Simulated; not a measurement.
Take CdO in the rock salt structure (space group Fm-3m, No. 225) as the base.

```
CELL_PARAMETERS angstrom
      0.00000     2.35307     2.35307
      2.35307     0.00000     2.35307
      2.35307     2.35307     0.00000
ATOMIC_POSITIONS crystal
  O  0.00000 0.00000 0.00000
  Cd 0.50000 0.50000 0.50000
```

Level of theory: r2SCAN (PAW, spin-orbit coupling left out).

Base values:

```
Item        Value
--------  -------
Pressure  0.0 GPa
```

It is then changed as follows: every lattice vector is stretched by 2.28 %; the atoms relax in the strained cell.

Q: What happens to the pressure?

A: The pressure goes from zero to -8.6 GPa.

Q: Predict the new energy relative to the base.

A: The energy grows by 26 meV/atom.

The mesh was chosen for an insulator and is coarse for the gapless case. Whether these cells are dynamically stable was not tested. All final runs are without spin polarisation.
